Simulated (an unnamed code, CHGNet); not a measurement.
# SrSnO₃ (Pm-3m, No. 221, 5 atoms in the cell; start mp-546973; a measured phase of this formula has another space group): lattice parameter a by level of theory

No measured value is used here.

| level (code) | value (Å) |
|---|---|
| CHGNet 0.3.0 | 4.114 |
| LDA (unnamed code) | ? |
| PBEsol (unnamed code) | 4.059 |
| r²SCAN+rVV10 (unnamed code) | 4.049 |

What belongs in the gaps?


- LDA (unnamed code), value (Å): 4.019

CHGNet 0.3.0, LDA, PBEsol, r²SCAN+rVV10: the relaxation could not lower the start's symmetry, so the cell can be a saddle point above a distorted one. The unnamed code's density-functional and Hartree–Fock values are scalar-relativistic unless marked +SOC, with PAW data made under PBE.

Machine-learned potentials (CHGNet 0.3.0) are trained on DFT data: a solid inside that data is no test of them.

A start named mp-… is a Materials Project structure, which need not be a measured phase.
